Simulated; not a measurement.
A structure of Co 3C slid on a slip plane (in a parent form that need not be the stable one; started ferromagnetic) off equilibrium:

```yaml
crystal:
  lattice:
    - [2.49060, 0.00000, 0.00000]
    - [-1.24530, 2.15692, 0.00000]
    - [0.00000, 2.51641, 18.30211]
  atoms:
    - { symbol: Co, position: [0.00000, 0.00000, 0.00000], spin: 1.7 }
    - { symbol: Co, position: [0.26852, 0.53704, 0.11111], spin: 1.7 }
    - { symbol: Co, position: [0.53704, 0.07407, 0.22222], spin: 1.7 }
    - { symbol: Co, position: [0.80556, 0.61111, 0.33333], spin: 1.7 }
    - { symbol: Co, position: [0.07407, 0.14815, 0.44444], spin: 1.7 }
    - { symbol: Co, position: [0.34259, 0.68519, 0.55556], spin: 1.7 }
    - { symbol: Co, position: [0.61111, 0.22222, 0.66667], spin: 1.7 }
    - { symbol: Co, position: [0.87963, 0.75926, 0.77778], spin: 1.7 }
    - { symbol: Co, position: [0.14815, 0.29630, 0.88889], spin: 1.7 }
```

Level of theory: PBE (plane waves to 420 eV, PAW). No spin–orbit coupling. Its k-point mesh 27×27×5, Fermi–Dirac width 0.1 eV.

Q: What forces act on the atoms (eV/Å, in the order given)?

A: 
```
atom     Fx      Fy      Fz
----  -----  ------  ------
Co1   0.000  -0.733   1.933
Co2   0.000  -0.023   0.143
Co3   0.000   0.011  -0.056
Co4   0.000   0.000   0.010
Co5   0.000   0.000   0.000
Co6   0.000   0.000  -0.010
Co7   0.000  -0.011   0.056
Co8   0.000   0.023  -0.143
Co9   0.000   0.733  -1.933
```
